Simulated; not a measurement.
# NbAs (space group I4_1md, No. 109)

```xyz
4
Lattice="-1.7196 1.7196 5.7961 1.7196 -1.7196 5.7961 1.7196 1.7196 -5.7961" Properties=species:S:1:pos:R:3 pbc="T T T"
Nb     0.0000     0.0000    11.5777
Nb     0.0000     1.7196     2.8835
As     0.0000     0.0000     4.8370
As     1.7196     0.0000     1.9389
```

Calculations: plane-wave PAW DFT at the PBEsol level (unnamed code 420 eV), no spin-orbit coupling, earlier PAW set. Settings: 19×19×19 k-points, 0.05 eV Fermi–Dirac smearing.

The volume per atom is 17.14 Å³ and the density is 8.13 g/cm³. The band gap is zero and the total energy is -4655.012 eV/atom (σ→0; compares only within this code and set-up).

No phonon test of stability was made. The final runs are not spin-polarised. The zero gap is a property of the material: NbAs is a Weyl semimetal, though its Weyl points appear only with spin-orbit coupling, which is left out here.
